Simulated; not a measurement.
A structure of (CsPbCl3)3/(CsPbBr3)1 cubic perovskite (001) superlattice on CsPbBr3 (CsPbCl3 and CsPbBr3 held in this type, which need not be the stable form; untilted, as the cell's symmetry holds it, where a distortion can lie lower) off equilibrium:

```xyz
20
Lattice="6.0000 0.0000 0.0000 0.0000 6.0000 0.0000 0.0000 0.0000 22.6230" Properties=species:S:1:pos:R:3 pbc="T T T"
Cs     0.0000     0.0000     0.0000
Cl     3.0000     3.0000     0.0000
Pb     3.0000     3.0000     2.7705
Cl     3.0000     0.0000     2.7705
Cl     0.0000     3.0000     2.7705
Cs     0.0000     0.0000     5.5410
Cl     3.0000     3.0000     5.5410
Pb     3.0000     3.0000     8.3115
Cl     3.0000     0.0000     8.3115
Cl     0.0000     3.0000     8.3115
Cs     0.0000     0.0000    11.0820
Cl     3.0000     3.0000    11.0820
Pb     3.0000     3.0000    13.8525
Cl     3.0000     0.0000    13.8525
Cl     0.0000     3.0000    13.8525
Cs     0.0000     0.0000    16.7377
Br     3.0000     3.0000    16.7377
Pb     3.0000     3.0000    19.7377
Br     3.0000     0.0000    19.7377
Br     0.0000     3.0000    19.7377
```

All values below come from PBE (plane waves to 420 eV, PAW). No spin–orbit coupling. Its k-point mesh 4×4×1, Fermi–Dirac width 0.01 eV.

**Question.** What forces act on the atoms (eV/Å, in the order given), and what is the pressure?

**Answer.** 
```json
[
 {"atom": "Cs1", "Fx": "0.000", "Fy": "0.000", "Fz": "0.064"},
 {"atom": "Cl2", "Fx": "0.000", "Fy": "0.000", "Fz": "-0.362"},
 {"atom": "Pb3", "Fx": "0.000", "Fy": "0.000", "Fz": "-0.044"},
 {"atom": "Cl4", "Fx": "0.000", "Fy": "0.000", "Fz": "0.000"},
 {"atom": "Cl5", "Fx": "0.000", "Fy": "0.000", "Fz": "0.000"},
 {"atom": "Cs6", "Fx": "0.000", "Fy": "0.000", "Fz": "0.000"},
 {"atom": "Cl7", "Fx": "0.000", "Fy": "0.000", "Fz": "0.007"},
 {"atom": "Pb8", "Fx": "0.000", "Fy": "0.000", "Fz": "-0.007"},
 {"atom": "Cl9", "Fx": "0.000", "Fy": "0.000", "Fz": "0.000"},
 {"atom": "Cl10", "Fx": "0.000", "Fy": "0.000", "Fz": "0.000"},
 {"atom": "Cs11", "Fx": "0.000", "Fy": "0.000", "Fz": "0.009"},
 {"atom": "Cl12", "Fx": "0.000", "Fy": "0.000", "Fz": "0.027"},
 {"atom": "Pb13", "Fx": "0.000", "Fy": "0.000", "Fz": "-0.119"},
 {"atom": "Cl14", "Fx": "0.000", "Fy": "0.000", "Fz": "0.000"},
 {"atom": "Cl15", "Fx": "0.000", "Fy": "0.000", "Fz": "0.000"},
 {"atom": "Cs16", "Fx": "0.000", "Fy": "0.000", "Fz": "-0.064"},
 {"atom": "Br17", "Fx": "0.000", "Fy": "0.000", "Fz": "0.374"},
 {"atom": "Pb18", "Fx": "0.000", "Fy": "0.000", "Fz": "0.120"},
 {"atom": "Br19", "Fx": "0.000", "Fy": "0.000", "Fz": "-0.001"},
 {"atom": "Br20", "Fx": "0.000", "Fy": "0.000", "Fz": "-0.001"}
]
```

Pressure: -0.52 GPa.
